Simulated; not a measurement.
Terminations of the (111) surface of fcc Au, measured from the surface 'clean 1x1'. Atoms come from or go to: Ag: fcc Ag, Al: fcc Al, Au: fcc Au, Ga: alpha gallium, Ge: germanium, Hf: hcp Hf, Ir: fcc Ir, Mn: fcc-type Mn, layered antiferromagnet, Mo: bcc Mo, Nb: bcc Nb, Ni: fcc Ni, ferromagnetic, Os: hcp Os, W: bcc W. ΔE is the energy of forming the row's surface from that one (negative: more stable at these reservoirs); the vacuum level's shift is aligned on the shared bottom. No zero-point or thermal terms. These are constructed structures in small cells; real faces may alloy, dewet or reconstruct in larger ones, and not all known structures of the face are among them. Slabs of about 12 Å with all that they carry, Fermi-Dirac smearing of 0.1 eV. Bottom of the slabs: a bare face, its two planes held. Relaxed from the named starts with such symmetry as they have, on meshes of like density; energies extrapolated to zero smearing; no spin-orbit coupling, no U. Spin-polarised runs, if any, are marked in brackets, and their order is one that fits the cell; the others ran without spin. A dash marks a value that is undefined for that row (no clear gap, or no work function of a gapped slab) or was not read reliably on its mesh.

Calculation: PBE (plane waves to 420 eV, PAW).

```
surface                                                                    atoms added per 1x1  ΔE per 1x1 (eV)  shift of the vacuum level (eV)  work function (eV)
------------------------------------------------------------------------  --------------------  ---------------  ------------------------------  ------------------
a pseudomorphic layer of Mo in the host's stacking                                       +1 Mo             1.62                            0.01                5.21
a layer of Hf in place of the second plane                                        -1 Au, +1 Hf            -0.51                           -1.03                4.12
a layer of Os in place of the second plane                                        -1 Au, +1 Os             1.73                            0.04                5.19
a layer of Ir in place of the third plane                                         -1 Au, +1 Ir                ?                           -0.06                5.08
(√3x√3)R30° surface alloy, Ga on one Au site of the top plane             -0.333 Au, +0.333 Ga                ?                           -0.29                4.88
a layer of W in place of the second plane                                          -1 Au, +1 W             1.08                           -0.55                4.63
a pseudomorphic layer of Ni in the host's stacking [spin, 0.7 μB a cell]                 +1 Ni             1.04                           -0.43                4.75
a pseudomorphic layer of Mn in the host's stacking [spin, 4.1 μB a cell]                 +1 Mn             0.78                           -0.97                4.17
a pseudomorphic layer of Al in the host's stacking                                       +1 Al                ?                           -0.84                4.34
a pseudomorphic layer of Nb in the other hollow                                          +1 Nb             0.86                           -0.19                4.98
a layer of Ge in place of the third plane                                         -1 Au, +1 Ge             0.30                            0.05                5.27
a layer of Ag in place of the second plane                                        +1 Ag, -1 Au            -0.15                           -0.23                4.99
```

### Question
Fill in the missing entries.

### Answer

- a layer of Ir in place of the third plane, ΔE per 1x1 (eV): 0.93
- (√3x√3)R30° surface alloy, Ga on one Au site of the top plane, ΔE per 1x1 (eV): -0.14
- a pseudomorphic layer of Al in the host's stacking, ΔE per 1x1 (eV): -0.21
